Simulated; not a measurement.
Take HgI2 in the 2H-MoS2 type structure (space group P6_3/mmc, No. 194; a = 4.0712 Å, c = 13.5592 Å; a hypothetical phase, not in the database extracts checked; layered, stacked along the Cartesian z axis) as the base.

Method: PBEsol-D3(BJ), no SOC, earlier PAW set.

One change was made to it. Results:

| quantity | base | after |
|---|---|---|
| c/a ratio | 3.331 | 4.564 |
| volume per atom | 32.44 Å³ | 26.48 Å³ |

Question: Which of these changes matches the shifts?
A. I → Br
B. I → Pb
C. I → F

Answer: B, I → Pb. For comparison, the c/a ratio in the other runs: I → Br gives 3.341; I → F gives 2.639.

No phonon test of stability was made. As relaxed here, HgPb2, HgBr2 and HgF2 are hypothetical phases, not in the database extracts checked. The final runs are not spin-polarised. HgPb2 and HgF2 changed shape or symmetry markedly on relaxing and may have left the parent's structure type.
